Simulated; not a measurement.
Defect: interstitial Na in rhombohedral GeTe, charge state +1. Method: PBE, PAW (plane waves to 420 eV).

Cell of 54 host sites held at the relaxed PBE lattice; one k-point at (0.125, 0.250, 0.250); Fermi-Dirac width 0.01 eV, spin-restricted; finite-size errors left in. Energies are static. Spin-orbit coupling is left out. The charge state is imposed; whether it is stable for some Fermi level was not computed. Sites that were not tried may lie lower. The start lies 0.15 eV above the lowest site run (PBE).

Barriers: single points on a 2×2×2 k-point mesh shifted by half a step along c at the bands' geometries (they differ from the bands' own by up to 0.09 eV, and are uncertain by about as much).

The step: a concerted move, in which Na travels most. Atoms about the jump, Cartesian Å from the middle of the jump, before and after:

```json
[
 {"atom": "Na1", "x0": "1.06", "y0": "0.58", "z0": "-1.01", "x1": "-1.06", "y1": "-0.58", "z1": "1.01"},
 {"atom": "Ge2", "x0": "1.09", "y0": "0.65", "z0": "2.19", "x1": "1.26", "y1": "0.71", "z1": "2.25"},
 {"atom": "Te3", "x0": "-1.18", "y0": "2.03", "z0": "0.12", "x1": "-1.04", "y1": "2.01", "z1": "-0.23"},
 {"atom": "Te4", "x0": "1.00", "y0": "-2.10", "z0": "-0.03", "x1": "1.18", "y1": "-1.90", "z1": "-0.26"},
 {"atom": "Ge5", "x0": "-1.20", "y0": "-1.03", "z0": "-1.67", "x1": "-0.89", "y1": "-0.64", "z1": "-1.93"}
]
```

Q: Where do these atoms stand at the saddle point, and how high is it?

A: 
```json
[
 {"atom": "Na1", "x": "0.15", "y": "0.17", "z": "0.23"},
 {"atom": "Ge2", "x": "1.33", "y": "0.77", "z": "2.57"},
 {"atom": "Te3", "x": "-1.31", "y": "2.41", "z": "-0.03"},
 {"atom": "Te4", "x": "1.19", "y": "-2.27", "z": "-0.25"},
 {"atom": "Ge5", "x": "-1.13", "y": "-1.07", "z": "-2.00"}
]
```
It lies 0.60 eV above the start and 0.75 eV above the end. The saddle point's order was not checked.
